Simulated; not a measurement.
**C: energy against strain**

C (diamond, Fd-3m, 5.695 Å³/atom at rest) under an equal strain ε in the (001) plane with the normal axis free, as in a coherent film. PBE in a plane-wave DFT program (PAW, default set), 420 eV, 16×16×16 Γ-centred mesh, Fermi-Dirac smearing 0.05 eV; ions are relaxed within the symmetry of each cell.

Here s stands for strain and y for E less E0.

| strain (%) | E less E0 (meV/atom) |
|---|---|
| -1.50 | 9.45 |
| -1.00 | 4.17 |
| -0.50 | 1.04 |
| 0.00 | 0.00 |
| 0.50 | 1.01 |
| 1.00 | 4.00 |
| 1.50 | 8.89 |
| 3.00 | ? |

**Question.** Using a parabola, estimate the missing y at s = 3.00 from the other rows, showing the fit.

**Answer.** Least squares gives y = 0.006 - 0.1464·s + 4.0738·s². Residuals (row less fit): 0.058, -0.056, -0.058, -0.006, 0.059, 0.067, -0.062; standard error 0.074 (degrees of freedom: 4). Twice the quadratic coefficient over the volume, 2 × 4.0738 meV × 10⁴ × 0.1602 / 5.695 Å³, is twice the biaxial elastic modulus of this plane = 2292 ± 18 GPa. At the withheld row, y = 0.006 - 0.1464 × 3.0 + 4.0738 × 3.0² = 36.231 meV/atom. The calculation gives 34.50 meV/atom, 1.731 meV/atom below the prediction (5.0 % of the range of y in the table). The row lies outside the fitted rows, so this is an extrapolation. From the scatter of the fitted rows alone, a prediction at this place has a standard error of 0.282 meV/atom, so the miss is 6.1 times that.

One order more, fitted to all 13 runs of the series, follows each within 0.01, so the miss is the next term of a smooth law. Rows are the converged runs of the series near zero and its far end; series whose fitted rows scatter by over a few per cent of the range, as at a crossing or softening among them, aren't shown in this form. Most that stay on the fit to the last digits aren't either.
